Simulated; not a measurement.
Start of a relaxation of PbI2 on PbI2 on PbI2 on PbI2 (PbI2 octahedral (1T); facing atoms over hollows or bridges):

```
CELL_PARAMETERS angstrom
      4.55003     0.00000     0.00000
     -2.27502     3.94044     0.00000
      0.00000     0.00000    42.26000
ATOMIC_POSITIONS crystal
  I  0.66667 0.33333 0.21297
  Pb 0.00000 0.00000 0.25722
  I  0.33333 0.66667 0.30147
  I  0.66667 0.33333 0.37482
  Pb 0.00000 0.00000 0.41907
  I  0.33333 0.66667 0.46332
  I  0.66667 0.33333 0.53668
  Pb 0.00000 0.00000 0.58093
  I  0.33333 0.66667 0.62518
  I  0.66667 0.33333 0.69853
  Pb 0.00000 0.00000 0.74278
  I  0.33333 0.66667 0.78703
```

All values below come from PBE+D3(BJ) (plane waves to 420 eV, PAW). No spin–orbit coupling. Its k-point mesh 9×9×1, Fermi–Dirac width 0.01 eV. A dipole correction is on.

Held fixed: the whole cell; free forces relaxed under 0.012 eV/Å.

Question: What does it relax into, and how much energy is released?

Answer: The energy falls by 0.018 eV, and the end has space group P-3m1, which the start had and the run cannot lower; the largest move of an atom within the cell is 0.267 Å (I12).

```
CELL_PARAMETERS angstrom
      4.55003     0.00000     0.00000
     -2.27502     3.94044     0.00000
      0.00000     0.00000    42.26000
ATOMIC_POSITIONS crystal
  I  0.66667 0.33333 0.20666
  Pb 0.00000 0.00000 0.25171
  I  0.33333 0.66667 0.29661
  I  0.66667 0.33333 0.37230
  Pb 0.00000 0.00000 0.41714
  I  0.33333 0.66667 0.46196
  I  0.66667 0.33333 0.53804
  Pb 0.00000 0.00000 0.58286
  I  0.33333 0.66667 0.62770
  I  0.66667 0.33333 0.70339
  Pb 0.00000 0.00000 0.74829
  I  0.33333 0.66667 0.79334
```
